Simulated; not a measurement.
Data:

```
CELL_PARAMETERS angstrom
      3.59333     0.00000     0.00000
     -1.79667     3.11192     0.00000
      0.00000     0.00000    15.32893
ATOMIC_POSITIONS crystal
  S  0.66667 0.33333 0.09930
  Ga 0.00000 0.00000 0.17015
  Ga 0.00000 0.00000 0.32985
  S  0.66667 0.33333 0.40070
  S  0.33333 0.66667 0.59930
  Ga 0.00000 0.00000 0.67015
  Ga 0.00000 0.00000 0.82985
  S  0.33333 0.66667 0.90070
```

No spin polarisation.

Method: PBE-D3(BJ)/PAW, spin-orbit coupling left out. k-mesh 11×11×3 (Γ-centred); smearing 0.05 eV (Fermi–Dirac).

Question: Predict the band gap, width of the top valence band and gap character.

Answer: 
* **Band gap**: 1.53 eV
* **Width of the top valence band**: 2.15 eV
* **Gap character (in this cell's own zone, which can be folded)**: indirect, Γ → L

Stability against distortions was not tested. The cell was made from GaS in the beta-GaS type structure (space group P6_3/mmc, No. 194; layered, stacked along the Cartesian z axis) by this change: the layers are restacked (two layers a cell, second turned by 180° and shifted by a/√3 the other way, start P6_3/mmc; a/√3 is a third of the long diagonal of a hexagonal layer's cell, and shifts in brackets are in units of the in-plane vectors) and relaxed.
